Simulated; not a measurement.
Take Cu in the fcc (Cu type) structure (space group Fm-3m, No. 225; a = 3.6299 Å; relaxed with 0.1 eV smearing) as the base. Axes: x, y, z lie along the cube axes.

Structures relaxed with plane-wave PAW DFT at the PBE level (unnamed code 420 eV), no spin-orbit coupling.

Base:

Simulated powder pattern, Co Kα, λ = 1.79026 Å (kinematic, ideal powder, no thermal factors, no anomalous dispersion; the 14 strongest lines at most, above 2 %, up to 2θ = 90°):

| 2θ (°) | I/Imax (%) | hkl |
|---|---|---|
| 50.57 | 100 | (111) |
| 59.10 | 46 | (200) |
| 88.45 | 29 | (220) |

After one change:

Simulated powder pattern, Co Kα, λ = 1.79026 Å (kinematic, ideal powder, no thermal factors, no anomalous dispersion; the 14 strongest lines at most, above 2 %, up to 2θ = 90°):

```
2θ (°)  I/Imax (%)
------  ----------
49.62           38
51.71          100
59.85           64
88.12           21
```

### Question
What was done to the base?
A. biaxial strain +0.42 %, plane normal [111], relaxed out of plane
B. biaxial strain −1.25 %, plane normal [111], relaxed out of plane
C. biaxial strain +1.67 %, plane normal [111], relaxed out of plane
D. biaxial strain −2.50 %, plane normal [111], relaxed out of plane

### Answer
D, biaxial strain −2.50 %, plane normal [111], relaxed out of plane. Its volume per atom is 11.57 Å³ against 11.96 Å³, and its space group is R-3m (No. 166).

Whether these cells are dynamically stable was not tested. The final runs are not spin-polarised.
